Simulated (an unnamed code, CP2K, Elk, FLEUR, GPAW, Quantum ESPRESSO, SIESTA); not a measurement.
One structure in several programs: Ta₂Co (I4/mcm, 6 atoms in the cell)

Self-consistent single point, at a second geometry (lattice scaled by 0.98). First geometry:

```
Ta2Co
1.0
   -3.04214     3.04214     2.48276
    3.04214    -3.04214     2.48276
    3.04214     3.04214    -2.48276
Ta Co
4 2
Cartesian
  4.02384   0.98170   0.00000
 -0.98170   2.06044   2.48276
  2.06044   0.98170   2.48276
  0.98170   2.06044   0.00000
  0.00000   0.00000   3.72414
  0.00000   0.00000   1.24138
```

Shared settings, as the unnamed code writes them: kpoints.mp_grid.grid = 6 6 6; scf.occupations.method = fermi_dirac; scf.occupations.width = 0.1 eV. Potentials and cutoffs stand in the table.

```tsv
code	model	ΔF from the first geometry (meV/atom)	pressure (GPa)	largest force (eV/Å)	cutoff
GPAW	PBEsol, GPAW PAW datasets PBEsol (made by gpaw-setup)	24.5	12.51	0.174	800 eV
unnamed code	PBEsol, default PAW files made with PBE	20.4	11.65	0.157	default
Elk	PBEsol, all-electron FP-LAPW, Elk's shipped species files, default APW+lo basis	28.4	–	–	default
CP2K	PBEsol, GPW, DZVP-MOLOPT-SR-GTH basis, GTH-PBE potentials (GTH_POTENTIALS)	17.1	11.10	0.114	grid 600 Ry
SIESTA	GGA PBEsol, numerical atomic orbitals DZP, PseudoDojo PBEsol standard norm-conserving potentials (rewritten from UPF to PSML)	0.8	8.26	0.247	grid 300 Ry
FLEUR	PBEsol, all-electron FLAPW (FLEUR), scalar-relativistic valence	24.8	–	0.186	Kmax 4.2 1/bohr
Quantum ESPRESSO	PBEsol, PSlibrary PAW (PBE) pseudopotentials	15.3	10.06	0.160	50 Ry
```

For Quantum ESPRESSO (by 0.6 GPa) the energy change implies a higher mean pressure, against the two pressures, than for the other programs: a sign of finite-basis (Pulay) stress.

A dash marks a value that a program does not give, or that is left out as unsure.

On the unnamed code's run: spin-orbit coupling is off. Spin polarisation is off.

The spread over the programs that give each value: ΔF from the first geometry within 27.6 meV/atom; pressure within 4.25 GPa; largest force within 0.133 eV/Å.

CP2K and SIESTA use small atom-centred bases, whose incompleteness enters pressures, forces and empty levels differently from a plane-wave cutoff. Elk and FLEUR treat all electrons, but the usual bases taken here (sphere radii, linearisation, local orbitals, empty states) were not tested for convergence, so the values are no reference for the others. The unnamed code's pressure is given at a fixed set of plane waves, as the other plane-wave codes print theirs; with its correction for the finite basis it is 11.76 GPa. In the pressure, SIESTA (by 3.39) and Quantum ESPRESSO (by 1.59) lie more than 1 GPa from the median of the plane-wave programs. SIESTA's largest force (0.247 eV/Å) lies above that of every other program that gives one. The cells of Quantum ESPRESSO and CP2K are turned against the others', so only the size of their forces is compared here.

The starting cell comes from a database of computed structures (which also holds hypothetical and non-ambient phases and stackings), without a prior relaxation at this level. For this run, on top of that: lattice scaled by 0.98.

Keys are those of the unnamed code.
